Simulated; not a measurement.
## Point defect Al on the Si site + 1 H in silicon

The numbers are results of PBE, PAW (plane waves to 420 eV), not measurements. The supercell holds 64 host sites (2×2×2 repeats of the unit cell), with a 2×2×2 shifted k-point sampling for the final energies. Sites at the start: the Si site; H antibonding at the dopant. In every charge state H relaxed to near the bond centre, between Al and one Si neighbour (neutral: Al–H 1.72 Å, Si–H 1.53 Å), so the results are for that site and not for the antibonding one. Energies of charged states are corrected for periodic images (point charge plus alignment at distant sites). Dielectric constants: PBE linear response of the host. Host gap at this level: 0.61 eV. Finite-size and sampling errors can reach tenths of an eV here. PBE underestimates the host's gap, which shifts levels and can delocalise carriers. Spin–orbit coupling is left out. Each state is the lowest found from its start.

Formation energies E_f are given with the Fermi level at the valence-band maximum. Chemical conditions: host crystal and elements as references (Δμ(Si) = 0.00 eV, Δμ(H) = 0.00 eV, Δμ(Al) = 0.00 eV; H taken from its element, since no compound that bounds it was computed at this level; Al taken from its element, since no compound that bounds it was computed at this level; only phases computed here count, gases as isolated molecules at 0 K). Reference phases: Al: fcc Al, H: H2 molecule in a box, Si: silicon.

| charge | moment (μB) | point group | largest move off a lattice site (Å) | image correction with alignment (eV) | E_f, host crystal and elements as references (eV) |
|---|---|---|---|---|---|
| +1† | fractional | – | 0.38 | 0.09 | – |
| 0 | not spin-polarised | Cs | 0.38 | 0.00 | 1.21 |
| −1† | fractional | – | 0.42 | 0.10 | – |

† Not settled in this cell, so no level is given: charge +1: fractional moment, a level filled in part, carriers not clearly localised, level within 0.1 eV of a band edge or past it; charge −1: fractional moment, a level filled in part, carriers not clearly localised, level within 0.1 eV of a band edge or past it.

Point groups are those of the whole cell at tolerances of 0.03 and 0.1 Å ("near" where only the looser one holds); none is given for unsettled states.

No other site or start that was run ended lower by more than 0.1 eV.
